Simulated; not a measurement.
Consider Al2Cu (space group I4/mcm, No. 140).

```
Al2Cu
1.0
   -3.00291     3.00291     2.39485
    3.00291    -3.00291     2.39485
    3.00291     3.00291    -2.39485
Al Cu
4 2
Direct
  0.65905   0.15905   0.81810
  0.84095   0.65905   0.50000
  0.15905   0.34095   0.50000
  0.34095   0.84095   0.18190
  0.25000   0.25000   0.00000
  0.75000   0.75000   0.00000
```

Cartesian axes are those of the cell as printed.

Level of theory: r2SCAN, PAW, cutoff 500 eV, without spin-orbit coupling.

Strains are applied to the cell and any free atomic positions relax; under biaxial strain the out-of-plane vector relaxes too.

One change was made to it. Results:

The pressure (mean of the normal stresses, compression positive) goes from zero to -6.2 GPa; the energy goes up by 40 meV/atom.

**Question.** Which of these changes matches the shifts?
A. isotropic strain +5.84 %
B. biaxial strain +4.52 %, plane normal [001], relaxed out of plane
C. uniaxial strain ε_yy = −3.63 %

**Answer.** B, biaxial strain +4.52 %, plane normal [001], relaxed out of plane. For comparison, the energy relative to the base in the other runs: isotropic strain +5.84 % gives +128 meV/atom; uniaxial strain ε_yy = −3.63 % gives +11 meV/atom.

A biaxial case was relaxed in a doubled cell and then solved in the primitive one. Without a gap, meshes like the base's 12×12×12 leave anisotropic stresses uncertain by several tenths of a GPa, and small strain energies with them. Stability against distortions was not tested. All final runs are without spin polarisation.
